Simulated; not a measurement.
## FeCl₂ (C2/m, No. 12; start mp-571096; another space group than a measured phase of this formula)

These are PBEsol (plane waves, PAW) values and carry that method's errors.

Run with plane-wave cutoff 500 eV, 12×12×8 k mesh (along the axes of the cell as run), Fermi–Dirac smearing 0.05 eV, spin-polarised start, scalar-relativistic PAW data made under PBE.

Cell (relaxed at this level):

Space group C2/m (No. 12); a = 5.946 Å, b = 3.433 Å, c = 6.371 Å, α = γ = 90.00°, β = 90.14°

```csv
atom,site,symmetry,x,y,z
Fe,2c,2/m,0.5000,0.5000,0.5000
Cl,4i,m,0.3328,0.0000,0.2808
```
(The calculation used a cell of 3 atoms; values per cell refer to that cell.)

```yaml
magnetic moment (largest site, within a sphere): 3.44 μB
```

Note: the magnetic order (ferromagnetic, with one Fe per cell) was assumed, not searched for or taken from measurement; the relaxation could not lower the start's symmetry, so the cell can be a saddle point above a distorted one; the cell has widely spaced layers and the level no dispersion term, so their spacing and the moduli can rest on weak binding.

Moments are spin moments.

Computed values are for the static lattice.

A start named mp-… is a Materials Project structure, which can be a computed phase never made.
